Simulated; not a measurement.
Cell of (BeTe)8/(ZnSe)4 zinc blende (111) superlattice on GaAs, relaxed at this level with a, b, angles of the cell held:

```yaml
crystal:
  lattice:
    - [4.06308, 0.00000, 0.00000]
    - [-2.03154, 3.51873, 0.00000]
    - [0.00000, 0.00000, 39.29128]
  atoms:
    - { symbol: Be, position: [0.00000, 0.00000, 0.99772] }
    - { symbol: Te, position: [0.00000, 0.00000, 0.06016] }
    - { symbol: Be, position: [0.33333, 0.66667, 0.08044] }
    - { symbol: Te, position: [0.33333, 0.66667, 0.14286] }
    - { symbol: Be, position: [0.66667, 0.33333, 0.16320] }
    - { symbol: Te, position: [0.66667, 0.33333, 0.22561] }
    - { symbol: Be, position: [0.00000, 0.00000, 0.24596] }
    - { symbol: Te, position: [0.00000, 0.00000, 0.30837] }
    - { symbol: Be, position: [0.33333, 0.66667, 0.32871] }
    - { symbol: Te, position: [0.33333, 0.66667, 0.39113] }
    - { symbol: Be, position: [0.66667, 0.33333, 0.41148] }
    - { symbol: Te, position: [0.66667, 0.33333, 0.47389] }
    - { symbol: Be, position: [0.00000, 0.00000, 0.49424] }
    - { symbol: Te, position: [0.00000, 0.00000, 0.55668] }
    - { symbol: Be, position: [0.33333, 0.66667, 0.57691] }
    - { symbol: Te, position: [0.33333, 0.66667, 0.63906] }
    - { symbol: Zn, position: [0.66667, 0.33333, 0.66654] }
    - { symbol: Se, position: [0.66667, 0.33333, 0.72916] }
    - { symbol: Zn, position: [0.00000, 0.00000, 0.75017] }
    - { symbol: Se, position: [0.00000, 0.00000, 0.81329] }
    - { symbol: Zn, position: [0.33333, 0.66667, 0.83431] }
    - { symbol: Se, position: [0.33333, 0.66667, 0.89742] }
    - { symbol: Zn, position: [0.66667, 0.33333, 0.91853] }
    - { symbol: Se, position: [0.66667, 0.33333, 0.98190] }
```

Calculation: PBE (plane waves to 420 eV, PAW). No spin–orbit coupling. Its k-point mesh 9×9×1, Fermi–Dirac width 0.01 eV.

Q: Give the plane-averaged electrostatic potential energy of an electron along the normal (the smooth PAW potential), about its mean over the cell.

A: 
```tsv
z (Å)	V (eV)
0.000	-4.02
0.728	3.56
1.310	3.03
2.037	0.54
2.619	-0.97
3.347	-2.62
3.929	3.31
4.657	2.16
5.239	0.25
5.966	-2.39
6.694	-1.33
7.276	3.70
8.004	1.23
8.586	0.83
9.313	-3.67
9.896	-1.98
10.623	3.95
11.351	0.41
11.933	1.35
12.661	-4.62
13.243	-0.74
13.970	4.06
14.552	0.83
15.280	1.62
15.862	-4.16
16.590	0.39
17.317	4.03
17.899	0.12
18.627	1.51
19.209	-4.90
19.937	1.43
20.519	4.08
21.246	-0.28
21.828	1.62
22.556	-5.13
23.284	2.37
23.866	4.03
24.593	0.07
25.176	1.93
25.903	-5.77
26.485	-2.20
27.213	4.01
27.795	2.74
28.523	-1.64
29.250	-6.29
29.832	-1.93
30.560	4.14
31.142	2.40
31.870	-1.84
32.452	-6.08
33.179	-1.49
33.907	4.24
34.489	2.05
35.217	-2.07
35.799	-6.15
36.526	-1.10
37.108	3.94
37.836	1.57
38.418	-1.84
39.146	-5.00
```
